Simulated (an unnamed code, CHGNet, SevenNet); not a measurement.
**How the lattice parameter c of NiAs-type CoSb moves with the method**

No measured value is used here.

```tsv
level (code)	value (Å)
CHGNet-r²SCAN	5.012
SevenNet-0	5.214
SevenNet-l3i5	5.216
LDA (unnamed code)	…
PBE (unnamed code)	5.194
PBE+SOC (unnamed code)	5.195
PBEsol (unnamed code)	…
r²SCAN (unnamed code)	5.154
HSE06 (unnamed code)	5.160
PBE0 (unnamed code)	5.151
```

Question: Complete the blanks.

Answer: 
- LDA (unnamed code), value (Å): 5.081
- PBEsol (unnamed code), value (Å): 5.119

The crystal itself was run without spin with LDA, PBE, PBEsol, r²SCAN, HSE06, PBE0; a magnetic state was not tried in these runs. HSE06, PBE0: the run has no spin polarisation, so it can have missed a magnetic state. Cutoffs and k meshes differ between the levels. The unnamed code's density-functional and Hartree–Fock values are scalar-relativistic unless marked +SOC, with PAW data made under PBE.

Machine-learned potentials (CHGNet-r²SCAN, SevenNet-0, SevenNet-l3i5) are trained on DFT data: a solid inside that data is no test of them.
